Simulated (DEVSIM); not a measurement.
Structure: abrupt GaP p-n junction, at 300 K.

| layer (left to right) | material | thickness (μm) | Nd (cm⁻³) | Na (cm⁻³) | τn (s) | τp (s) |
|---|---|---|---|---|---|---|
| 1 | GaP | 0.110 | - | 1.2e17 | 2.2e-7 | 2.2e-7 |
| 2 | GaP | 1.60 | 4.2e14 | - | 2.2e-7 | 2.2e-8 |

Left contact: ohmic. Right contact: ohmic. Voltage is applied to the left contact. Recombination: SRH at mid-gap, radiative, Auger. Mobility is constant in doping.

This is a model device: material constants are rounded textbook-type values typed into the input, and sizes, dopings and lifetimes were drawn at random. Values at 300 K.

```tsv
parameter	GaP
gap (eV)	2.26
affinity (eV)	3.8
permittivity	11.1
Nc (cm⁻³)	1.8e19
Nv (cm⁻³)	1.9e19
μn (cm²/Vs)	250
μp (cm²/Vs)	150
B (cm³/s)	1e-13
Cn (cm⁶/s)	1e-30
Cp (cm⁶/s)	1e-30
```

Model (solved in DEVSIM): 1D drift-diffusion, Boltzmann statistics, complete ionisation; no tunnelling, impact ionisation, image-force lowering or self-heating.

Problem. Tabulate band edges, carrier densities and field at 2.05 V on the left contact.

Solution. Energies count from the Fermi level of the right contact; mesh points crowd at the junctions.

```csv
x (μm),Ec (eV),Ev (eV),n (cm⁻³),p (cm⁻³),field (V/cm)
0.000,0.079,-2.181,< 1e2,1.2e17,69
0.01234,0.079,-2.181,1.2e14,1.2e17,67
0.02814,0.079,-2.181,2.7e14,1.2e17,55
0.04837,0.079,-2.181,4.6e14,1.2e17,-27
0.07493,0.078,-2.182,7.3e14,1.2e17,-920
0.09224,0.075,-2.185,1.0e15,9.9e16,-4200
0.1058,0.064,-2.196,1.7e15,6.6e16,-12000
0.1220,0.043,-2.217,4.1e15,2.9e16,-9500
0.1421,0.030,-2.230,7.0e15,1.7e16,-4100
0.1731,0.023,-2.237,9.6e15,1.2e16,-1000
0.2210,0.022,-2.238,1.0e16,1.1e16,160
0.3216,0.025,-2.235,1.0e16,9.6e15,430
0.4505,0.031,-2.229,9.0e15,8.6e15,490
0.6497,0.042,-2.218,7.5e15,7.1e15,590
1.058,0.074,-2.186,4.3e15,4.0e15,1000
1.297,0.107,-2.152,2.4e15,2.3e15,1900
1.451,0.147,-2.113,1.2e15,1.5e15,3300
1.551,0.187,-2.073,7.4e14,1.2e15,4600
1.629,0.227,-2.033,5.3e14,8.8e14,5700
1.667,0.249,-2.011,4.7e14,6.4e14,6100
1.691,0.264,-1.996,4.4e14,3.7e14,6300
1.710,0.276,-1.984,4.2e14,< 1e2,6300
```
